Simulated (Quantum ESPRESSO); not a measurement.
## Input and output of a self-consistent single point for a (001) slab of Nb3Au (cut from a parent of space group no. 223; 16 atoms in the cell) (Quantum ESPRESSO)

Method of the run: PBE, GBRV 1.5 ultrasoft (PBE) pseudopotentials (plane waves; Quantum ESPRESSO).

Input:

```fortran
&control
    calculation = 'scf'
    prefix = 'aunb3'
    outdir = './tmp/'
    pseudo_dir = './'
    tprnfor = .true.
    tefield = .true.
    dipfield = .true.
/
&system
    ibrav = 8
    celldm(1) = 9.9040735164
    celldm(2) = 1.000000000000
    celldm(3) = 4.039641214193
    nat = 16
    ntyp = 2
    ecutwfc = 40
    ecutrho = 320
    occupations = 'smearing'
    smearing = 'gauss'
    degauss = 0.0036749
    edir = 3
    emaxpos = 0.970
    eopreg = 0.05
    eamp = 0.0
/
&electrons
    conv_thr = 1.0d-9
    mixing_beta = 0.3
/
ATOMIC_SPECIES
Nb    92.9064  nb_pbe_v1.uspp.F.UPF
Au   196.9666  au_pbe_v1.uspp.F.UPF
ATOMIC_POSITIONS alat
Nb    0.5000000000    0.2500000000    1.8948260287
Nb    0.5000000000    0.7500000000    1.8948260287
Nb    0.2500000000    0.0000000000    1.3948275166
Nb    0.7500000000    0.0000000000    1.3948275166
Nb    0.0000000000    0.5000000000    1.1448181615
Nb    0.0000000000    0.5000000000    1.6448166735
Nb    0.5000000000    0.2500000000    2.8948230527
Nb    0.5000000000    0.7500000000    2.8948230527
Nb    0.2500000000    0.0000000000    2.3948245407
Nb    0.7500000000    0.0000000000    2.3948245407
Nb    0.0000000000    0.5000000000    2.1448151856
Nb    0.0000000000    0.5000000000    2.6448136976
Au    0.5000000000    0.5000000000    1.3948275166
Au    0.0000000000    0.0000000000    1.8948260287
Au    0.5000000000    0.5000000000    2.3948245407
Au    0.0000000000    0.0000000000    2.8948230527
K_POINTS automatic
4 4 1  0 0 0
```

The program printed (abridged):

```
     Presently no symmetry can be used with electric field
     G-vector sticks info
     --------------------
     sticks:   dense  smooth     PW     G-vecs:    dense   smooth      PW
     Sum        2501    1245    357               379231   134037   20627

     bravais-lattice index     =            8
     lattice parameter (alat)  =       9.9041  a.u.
     unit-cell volume          =    3924.5002 (a.u.)^3
     number of atoms/cell      =           16
     number of atomic types    =            2
     number of electrons       =       200.00
     number of Kohn-Sham states=          120
     kinetic-energy cutoff     =      40.0000  Ry
     charge density cutoff     =     320.0000  Ry
     scf convergence threshold =      1.0E-09
     mixing beta               =       0.3000
     number of iterations used =            8  plain     mixing
     Exchange-correlation= SLA  PW   PBE  PBE
                           (   1   4   3   4   0   0   0)

     crystal axes: (cart. coord. in units of alat)
               a(1) = (   1.000000   0.000000   0.000000 )
               a(2) = (   0.000000   1.000000   0.000000 )
               a(3) = (   0.000000   0.000000   4.039641 )

     reciprocal axes: (cart. coord. in units 2 pi/alat)
               b(1) = (  1.000000  0.000000  0.000000 )
               b(2) = (  0.000000  1.000000  0.000000 )
               b(3) = (  0.000000  0.000000  0.247547 )

     ./nb_pbe_v1.uspp.F.UPF
     Pseudo is Ultrasoft + core correction, Zval = 13.0
     Using radial grid of  887 points,  6 beta functions with:
     Q(r) pseudized with  6 coefficients,  rinner =    1.000   1.000   1.000
                                                       1.000   1.000

     ./au_pbe_v1.uspp.F.UPF
     Pseudo is Ultrasoft + core correction, Zval = 11.0
     Using radial grid of  985 points,  7 beta functions with:
     Q(r) pseudized with  6 coefficients,  rinner =    1.900   1.900   1.900
   [... lines left out ...]
        k(    2) = (   0.0000000   0.2500000   0.0000000), wk =   0.2500000
        k(    3) = (   0.0000000  -0.5000000   0.0000000), wk =   0.1250000
        k(    4) = (   0.2500000   0.0000000   0.0000000), wk =   0.2500000
        k(    5) = (   0.2500000   0.2500000   0.0000000), wk =   0.2500000
        k(    6) = (   0.2500000  -0.5000000   0.0000000), wk =   0.2500000
        k(    7) = (   0.2500000  -0.2500000   0.0000000), wk =   0.2500000
        k(    8) = (  -0.5000000   0.0000000   0.0000000), wk =   0.1250000
        k(    9) = (  -0.5000000   0.2500000   0.0000000), wk =   0.2500000
        k(   10) = (  -0.5000000  -0.5000000   0.0000000), wk =   0.1250000

     Dense  grid:   379231 G-vectors     FFT dimensions: (  60,  60, 240)

     Smooth grid:   134037 G-vectors     FFT dimensions: (  40,  40, 162)

     Initial potential from superposition of free atoms

     starting charge     199.9667, renormalised to     200.0000

     negative rho (up, down):  2.581E-03 0.000E+00

     Adding external electric field

     Computed dipole along edir(3) :
        Dipole               -0.0056 Ry au,         -0.0143 Debye
        Dipole field         -0.0000 Ry au,

        Potential amp.        0.0014 Ry
        Total length         38.0085 bohr
     Self-consistent Calculation

     iteration #  1     ecut=    40.00 Ry     beta= 0.30
     Davidson diagonalization with overlap
     ethr =  1.00E-02,  avg # of iterations =  2.0

     negative rho (up, down):  2.572E-03 0.000E+00

     Adding external electric field

     Computed dipole along edir(3) :
        Dipole               -1.4389 Ry au,         -3.6574 Debye
        Dipole field         -0.0046 Ry au,

        Potential amp.        0.3503 Ry
        Total length         38.0085 bohr

     total energy              =   -1871.78864500 Ry
     estimated scf accuracy    <       8.24933430 Ry

     iteration #  2     ecut=    40.00 Ry     beta= 0.30
     Davidson diagonalization with overlap
     ethr =  4.12E-03,  avg # of iterations =  8.7

     negative rho (up, down):  8.001E-05 0.000E+00

     Adding external electric field

     Computed dipole along edir(3) :
        Dipole                3.7111 Ry au,          9.4327 Debye
        Dipole field          0.0119 Ry au,

        Potential amp.       -0.9033 Ry
   [... lines left out ...]

     iteration # 29     ecut=    40.00 Ry     beta= 0.30
     Davidson diagonalization with overlap
     ethr =  9.76E-13,  avg # of iterations =  4.6

     negative rho (up, down):  2.468E-03 0.000E+00

     Adding external electric field

     Computed dipole along edir(3) :
        Dipole               -0.2042 Ry au,         -0.5189 Debye
        Dipole field         -0.0007 Ry au,

        Potential amp.        0.0497 Ry
        Total length         38.0085 bohr

     total energy              =   -1874.68134316 Ry
     estimated scf accuracy    <          2.7E-09 Ry

     iteration # 30     ecut=    40.00 Ry     beta= 0.30
     Davidson diagonalization with overlap
     ethr =  9.76E-13,  avg # of iterations =  2.3

     negative rho (up, down):  2.467E-03 0.000E+00

     Adding external electric field

     Computed dipole along edir(3) :
        Dipole               -0.2041 Ry au,         -0.5189 Debye
        Dipole field         -0.0007 Ry au,

        Potential amp.        0.0497 Ry
        Total length         38.0085 bohr
     End of self-consistent calculation

          k = 0.0000 0.0000 0.0000 ( 16649 PWs)   bands (ev):

   -48.4350 -48.3331 -48.2587 -48.2365 -48.1617 -48.1469 -48.0674 -47.9942
   -47.9832 -47.9645 -47.8979 -47.8411 -25.1801 -25.1513 -25.1172 -25.0797
   -24.8875 -24.5533 -24.5436 -24.5237 -24.5193 -24.4596 -24.4538 -24.3962
   -24.3754 -24.2717 -24.2344 -24.2301 -24.1467 -24.1233 -24.1217 -24.1080
   -24.0917 -24.0758 -24.0438 -24.0313 -24.0260 -23.9639 -23.9559 -23.9544
   -23.9333 -23.9170 -23.8830 -23.3394 -23.3142 -23.2993 -23.2984 -23.2342
    -0.4782   0.4087   1.0283   1.1652   1.2402   1.2894   1.3513   1.4081
     1.4988   1.5035   1.5531   1.6253   1.6511   1.6914   1.7341   1.9004
     1.9169   1.9834   2.0385   2.0709   2.2162   2.2742   2.3133   2.5310
     3.6803   3.7811   3.7885   3.8321   3.9651   4.1091   4.3419   4.4403
     4.4484   4.6396   4.6536   4.6660   4.7060   4.7345   4.8046   5.1118
     5.3333   5.4498   5.4910   5.6109   5.7844   5.9898   6.0870   6.1794
     6.2642   6.4104   6.4150   6.6653   6.7266   6.8642   6.9146   6.9716
     6.9913   7.0122   7.1829   7.2888   7.7487   7.8294   8.3161   8.4472
     8.5310   8.8161   8.8403   8.8584   8.9112   9.0975   9.1270   9.4170

          k = 0.0000 0.2500 0.0000 ( 16772 PWs)   bands (ev):

   -48.4338 -48.2965 -48.2584 -48.2317 -48.1518 -48.1255 -48.1053 -47.9942
   -47.9852 -47.9646 -47.9357 -47.8413 -25.1684 -25.1500 -24.9298 -24.8808
   -24.8170 -24.5771 -24.5506 -24.5015 -24.4655 -24.4257 -24.4119 -24.3875
   -24.3470 -24.3014 -24.2533 -24.2264 -24.2103 -24.1465 -24.1234 -24.0964
   -24.0864 -24.0745 -24.0662 -24.0364 -24.0119 -23.9935 -23.9726 -23.9536
   -23.9297 -23.9122 -23.8625 -23.5869 -23.5232 -23.3387 -23.3150 -23.2999
    -0.0590   0.7392   1.0631   1.2144   1.2425   1.2498   1.3248   1.4145
     1.4359   1.4460   1.4712   1.5808   1.6118   1.6298   1.6912   1.7742
     1.9034   1.9731   2.0114   2.0409   2.1956   2.2475   2.3311   2.4349
     3.4193   3.6398   3.8244   4.1235   4.2292   4.3884   4.5833   4.7062
     4.7439   4.8100   4.8682   4.9071   4.9409   4.9729   5.1170   5.1804
   [... lines left out ...]
     the Fermi energy is     6.7775 ev
!    total energy              =   -1874.68134316 Ry
   [... lines left out ...]

     negative rho (up, down):  2.467E-03 0.000E+00

     Forces acting on atoms (cartesian axes, Ry/au):

     atom    1 type  1   force =    -0.00000004   -0.00772369    0.00322378
     atom    2 type  1   force =    -0.00000012    0.00772365    0.00322379
     atom    3 type  1   force =    -0.02952051   -0.00000002    0.01072434
     atom    4 type  1   force =     0.02952051    0.00000000    0.01072436
     atom    5 type  1   force =     0.00000007   -0.00000005    0.06523957
     atom    6 type  1   force =     0.00000010    0.00000002   -0.03189998
     atom    7 type  1   force =    -0.00000007    0.00547501   -0.03961848
     atom    8 type  1   force =    -0.00000004   -0.00547506   -0.03961849
     atom    9 type  1   force =     0.01781346   -0.00000003    0.01384433
     atom   10 type  1   force =    -0.01781348   -0.00000001    0.01384439
     atom   11 type  1   force =     0.00000011   -0.00000000    0.00253182
     atom   12 type  1   force =     0.00000009   -0.00000001    0.02454602
     atom   13 type  2   force =     0.00000019    0.00000003   -0.03115580
     atom   14 type  2   force =    -0.00000038    0.00000000   -0.00696957
     atom   15 type  2   force =     0.00000029    0.00000018    0.00486050
     atom   16 type  2   force =    -0.00000018   -0.00000002   -0.00350057

     Total force =     0.115187     Total SCF correction =     0.000138

   JOB DONE.
```

The run converged in 30 iterations.

The starting cell comes from a database of computed structures (which also holds hypothetical and non-ambient phases and stackings), without a prior relaxation at this level. The slab is cut from that crystal, and its faces are unrelaxed. Spin polarisation is off. Forces in this geometry exceed 1 eV/Å.

Cost on one core of a shared machine: roughly 30 min.
